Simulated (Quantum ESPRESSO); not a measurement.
Quantum ESPRESSO run on BeSO₄ (I-4, 6 atoms in the cell): self-consistent single point.

Method of the run: BLYP, GBRV 1.5 ultrasoft (PBE) pseudopotentials (plane waves; Quantum ESPRESSO 7.5).

```
CELL_PARAMETERS angstrom
     -2.24500     2.24500     3.45000
      2.24500    -2.24500     3.45000
      2.24500     2.24500    -3.45000
ATOMIC_POSITIONS crystal
  S  0.00000 0.00000 0.00000
  Be 0.75000 0.25000 0.50000
  O  0.36400 0.00200 0.10600
  O  0.99800 0.10400 0.36200
  O  0.89600 0.25800 0.89400
  O  0.74200 0.63600 0.63800
```

Reference input (self-consistent single point, DFT, PBEsol, plane waves, GBRV 1.5 ultrasoft (PBESOL) pseudopotentials): ecutwfc = 40 Ry; ecutrho = 200 Ry; occupations = smearing; smearing = methfessel-paxton; degauss = 0.0036749 Ry; potentials = {S: s_pbesol_v1.4.uspp.F.UPF, Be: be_pbesol_v1.4.uspp.F.UPF, O: o_pbesol_v1.2.uspp.F.UPF}; K_POINTS = automatic 8 8 8 1 1 1; conv_thr = 1e-09 Ry; mixing_beta = 0.3. This run's input differs from it in these lines:

```diff
@@ -17,2 +17,3 @@
   degauss = 0.0036749,
+  input_dft = 'blyp',
 /
@@ -23,5 +24,5 @@
 ATOMIC_SPECIES
-S     32.0600  s_pbesol_v1.4.uspp.F.UPF
-Be     9.0122  be_pbesol_v1.4.uspp.F.UPF
-O     15.9990  o_pbesol_v1.2.uspp.F.UPF
+S     32.0600  s_pbe_v1.4.uspp.F.UPF
+Be     9.0122  be_pbe_v1.4.uspp.F.UPF
+O     15.9990  o_pbe_v1.2.uspp.F.UPF
 CELL_PARAMETERS angstrom
```

Output (repeated stretches shortened):

```
     Self-consistent Calculation

     iteration #  1     ecut=    40.00 Ry     beta= 0.30

     total energy              =    -181.27228831 Ry
     estimated scf accuracy    <       1.70545748 Ry

     iteration #  2     ecut=    40.00 Ry     beta= 0.30

     total energy              =    -181.50323228 Ry
     estimated scf accuracy    <       0.08555376 Ry

     iteration #  3     ecut=    40.00 Ry     beta= 0.30

     total energy              =    -181.52032100 Ry
     estimated scf accuracy    <       0.01938571 Ry

   [... 8 blocks of this kind left out ...]

     iteration # 12     ecut=    40.00 Ry     beta= 0.30

     total energy              =    -181.52262024 Ry
     estimated scf accuracy    <          3.4E-09 Ry

     iteration # 13     ecut=    40.00 Ry     beta= 0.30
     End of self-consistent calculation

     the Fermi energy is     6.0749 ev

!    total energy              =    -181.52262027 Ry
     estimated scf accuracy    <          3.6E-11 Ry
     smearing contrib. (-TS)   =       0.00000000 Ry
     internal energy E=F+TS    =    -181.52262027 Ry

     convergence has been achieved in  13 iterations

     Forces acting on atoms (cartesian axes, Ry/au):

     atom    1 type  1   force =    -0.00000000   -0.00000000    0.00000000
     atom    2 type  2   force =     0.00000000    0.00000000    0.00000000
     atom    3 type  3   force =    -0.02235966   -0.02886956   -0.05450592
     atom    4 type  3   force =    -0.02886956    0.02235966    0.05450592
     atom    5 type  3   force =     0.02235966    0.02886956   -0.05450592
     atom    6 type  3   force =     0.02886956   -0.02235966    0.05450592

     Total force =     0.131214     Total SCF correction =     0.000019

          total   stress  (Ry/bohr**3)                   (kbar)     P=       81.21
   0.00068685   0.00000000  -0.00000000          101.04        0.00       -0.00
  -0.00000000   0.00068685  -0.00000000           -0.00      101.04       -0.00
  -0.00000000  -0.00000000   0.00028248           -0.00       -0.00       41.55

   JOB DONE.
```

The run converged in 13 iterations. Against the reference run the pressure goes from 1.69 to 8.12 GPa, the largest force goes from 2.016 to 1.687 eV/Å and the gap on the mesh goes from 6.972 to 7.066 eV.

The starting cell comes from a database of published, mostly measured structures (it also holds non-ambient and calculated ones), without a prior relaxation at this level. With a pressure of about 8 GPa the cell is away from its equilibrium volume at this level. Forces in this geometry exceed 1 eV/Å. The shifted mesh does not hold Γ, so a gap read on it misses any band edge there.

Cost on one core of a shared machine: roughly 2 min.
